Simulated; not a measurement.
Ionisation potential of faces of monoclinic HfO2 in PBE and in r2SCAN, in the program (plane waves, PAW). Symmetric slabs relaxed with PBE from ideal cuts in 1x1 cells (the lowest computed cut and spin start of each face; real faces may reconstruct in larger cells); r2SCAN values are single points on them, with the bulk at the same level. No spin-orbit coupling, no U.

| face | PBE (eV) | r2SCAN (eV) |
|---|---|---|
| (001) (O ended outermost) | 4.65 | ? |
| (010) | 3.55 | 3.67 |
| (10-1) | 6.67 | 6.98 |
| (100) | 7.53 | 7.90 |
| (101) (2 Hf–O bonds broke) | 6.10 | 6.38 |
| (11-1) | 6.88 | 7.22 |
| (110) | 5.99 | 6.28 |
| (111) | 6.95 | 7.29 |

Problem. Fit a straight line y = a·x + b by least squares to the 7 complete rows (x: PBE (eV); y: r2SCAN (eV)).

Solution. the means are x̄ = 6.2386 and ȳ = 6.5314; Σ(x − x̄)² = 10.081 and Σ(x − x̄)(y − ȳ) = 10.719, so a = 1.063 and b = ȳ − a·x̄ = -0.102. The largest residual is 0.013.

Problem. What does the line predict for the withheld row, (001) (O ended outermost), and what did the calculation give?

Solution. the line gives 4.84; the calculation gave 4.81, a miss of -0.03, larger than any residual of the fitted rows.

The program is a first-principles code.
